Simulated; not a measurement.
## Report: zincblende SnC (F-43m), uniaxial stress along [001]

Cell and atoms are relaxed with PBEsol to each stress (compression positive); bands and masses by PBE with spin-orbit coupling, rigid bands (plane waves, PAW). Strains are changes of length against the unloaded cell.

```cif
data_C4Sn4
_chemical_formula_sum 'Sn4 C4'
_space_group_name_H-M_alt 'F-43m'
_space_group_IT_number 216
_space_group_name_Hall 'F -4 2 3'
_cell_length_a 5.03405
_cell_length_b 5.03405
_cell_length_c 5.03405
_cell_angle_alpha 90.000
_cell_angle_beta 90.000
_cell_angle_gamma 90.000
loop_
_atom_site_label
_atom_site_type_symbol
_atom_site_symmetry_multiplicity
_atom_site_Wyckoff_symbol
_atom_site_fract_x
_atom_site_fract_y
_atom_site_fract_z
_atom_site_occupancy
Sn1 Sn 4 a 0.00000 0.00000 0.00000 1
C1 C 4 d 0.75000 0.75000 0.75000 1
```
(The calculation used a cell of 2 atoms; values per cell refer to that cell.)

```tsv
stress (GPa)	strain [001] (%)	strain [100] (%)	gap (eV)	mₑ* [001]	mₑ* [100]	mₕ* [001]	mₕ* [100]
-12.50	7.41	-2.00	0.388	-	-	0.55	0.37
-7.50	4.62	-1.33	0.558	0.102	0.073	0.56	0.40
-2.50	1.63	-0.50	0.716	0.098	0.087	0.63	0.49
0	0	0	0.791	0.094	0.094	0.64	0.64
2.50	-1.76	0.58	0.753	0.091	0.102	0.34	0.56
7.50	-5.95	2.07	0.639	0.28	0.21	0.130	0.55
```

[001] is the direction of the load; [010] strains as [100]. Masses are conductivity masses at 300 K in electron masses.

**Question.** From the two loads next to zero, find the Young modulus and the ratio of transverse to axial strain.

**Answer.** Between -2.50 and 2.50 GPa the strain along [001] changes by -3.39 % and that along [100] by 1.08 %. The modulus is 5.00/0.0339 = 147 GPa and the ratio of the strains 0.32 (PBEsol, atoms relaxed). Along [001] C₁₁ = E(1 − ν)/((1 + ν)(1 − 2ν)) and C₁₂ = C₁₁ν/(1 − ν), which gives C₁₁ ≈ 210 GPa and C₁₂ ≈ 98 GPa.

**Question.** Is the response still linear at the largest tension?

**Answer.** The modulus predicts 8.47 % at -12.50 GPa; the table has 7.41 %, so the crystal is stiffer there.

**Question.** How fast does the gap move on either side of zero load?

**Answer.** Under tension, (0.716 − 0.791) eV over -2.50 GPa = 30 meV/GPa, or about -4.6 eV per unit strain; under compression, (0.639 − 0.791) eV over 7.50 GPa = -20 meV/GPa, or about 2.6 eV per unit strain. The two slopes part by 50 meV/GPa; gaps are resolved to about 0.01 eV, which allows 5 meV/GPa, so they differ, even in sign: the gap has a turning point near zero load.

**Question.** Take the carrier density and the relaxation time as fixed, so that ρ ∝ m*. What gauge factor (Δρ/ρ)/ε follows for current along [001] at the loads next to zero?

**Answer.** holes at 2.50 GPa: (0.34/0.64 − 1)/-0.0176 ≈ 27. These are means over a finite load; the small-strain gauge factor differs, most where the load has already emptied the upper valleys or bands. Carriers and loads whose mass moves by under 12 % aren't resolved and aren't listed. The change of shape, which adds a term of order 1 to 2, and that of the scattering between valleys or bands are left out.

Masses are those of dilute carriers in rigid bands with one relaxation time, without polarons. Third decimals of gaps are kept for the arithmetic. Every relaxation keeps the zincblende phase (space group I-4m2 under this load), so a transition, a distortion that breaks the symmetry or fracture can't show. SnC isn't an established bulk compound; this zincblende crystal is hypothetical.

Hypothetical structure, built from the zincblende prototype: SnC (F-43m).
